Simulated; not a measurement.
Consider a (001) superlattice of 2 unit cells of SrTiO3 and 8 of SrHfO3 (both in the cubic perovskite type), in-plane lattice that of KTaO3; the cell holds Sr10O30Ti2Hf8 (SrHfO3 held in this type, which need not be the stable form; untilted and non-polar, as the cell's symmetry holds it, where a distortion can lie lower).

Levels used, each named beside its values: PBE (plane waves to 420 eV, PAW); HSE06 (plane waves to 420 eV, PAW). Geometries and values that name no level are of the first. Spin–orbit coupling is left out; the runs are not spin-polarised; PBE gaps are too small against experiment. Its k-point mesh 6×6×1, Fermi–Dirac width 0.01 eV. HSE06 ran on meshes of its own (4×4×1); its edges and gaps are taken over the mesh and over extra points off it, mostly where PBE has its edges.

Question: Predict its period and gap.

Answer: 
* **period**: 41.45 Å
* **in-plane lattice vector**: 4.025 Å
* **strain of bulk SrTiO3 held on this lattice, in plane and along the normal**: +2.24 %, then -1.30 %
* **strain of bulk SrHfO3 held on this lattice, in plane and along the normal**: -3.03 %, then +1.45 %
* **PBE gap of the superlattice over the mesh and listed points off it**: 1.87 eV
* **HSE06 gap of the superlattice over the mesh and listed points off it**: 3.30 eV
